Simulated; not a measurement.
The reference is MgB$_{2}$ (space group P6/mmm, No. 191; a = 3.0640 Å, c = 3.4977 Å; relaxed with 0.1 eV smearing). Axes: x lies along a and z along c of the hexagonal cell.

Level of theory: PBEsol (PAW, no spin-orbit coupling).

Base values:

* **Shortest interatomic distance**: 176.9 pm
* **Pressure**: 0.0 GPa

Modification: compressive biaxial strain of 2.50 % in the plane normal to [001], as in epitaxy on a mismatched substrate; the out-of-plane cell vector and the atoms relax.

**Question.** What happens to the ratio −ε⊥/ε∥?

**Answer.** The ratio −ε⊥/ε∥ comes out as 0.24.

**Question.** What happens to the pressure?

**Answer.** The pressure (mean of the normal stresses, compression positive) goes from zero to 9.1 GPa.

Stability against distortions was not tested. All final runs are without spin polarisation.
